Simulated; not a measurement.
Some atoms of an NVE trajectory of MoSi2 (C11b type), cell Si36Mo18, begun in the crystal structure [in the run: it stayed crystalline; mean temperature 1137 K (target 1150 K); density 6.00 g/cm³, volume +4 % from the start crystal's]; time step 2.0 fs, velocity Verlet. Level of theory: PBE (plane waves, PAW). On the run's last frame a denser k-mesh moved the forces by 0.040 eV/Å rms, the static pressure by 0.09 GPa and the free energy by 2 meV/atom, which is about how far such values are converged.

```
atom  mass (u)                  x y z (Å)                      v (Å/fs)                 F (eV/Å)
----  --------  -------------------------  ----------------------------  -----------------------
Mo11    95.950   0.03808 3.04046 -0.06309   -0.001348 0.002383 0.001530  -0.5486 -0.9744 -1.0285
Si16    28.085    1.54594 7.95643 6.38607   0.005865 0.000920 -0.002638   0.5689 -0.9141 -0.1808
Si19    28.085    4.90094 1.26774 1.06306   0.000761 0.010240 -0.001579     0.2853 0.9642 1.2496
Mo41    95.950  6.46260 -0.34164 -0.13337  -0.000868 -0.002557 0.002933    1.1682 1.7365 -0.9239
```

Task: Give their positions one step later.

Result: x' = x + vΔt + FΔt²/(2m), with 1 eV/(Å·u) = 0.0096485 Å/fs².
| atom | x' y' z' (Å) |
|---|---|
| Mo11 | 0.03528 3.04503 -0.06024 |
| Si16 | 1.55806 7.95764 6.38067 |
| Si19 | 4.90266 1.28888 1.06076 |
| Mo41 | 6.46109 -0.34641 -0.12769 |
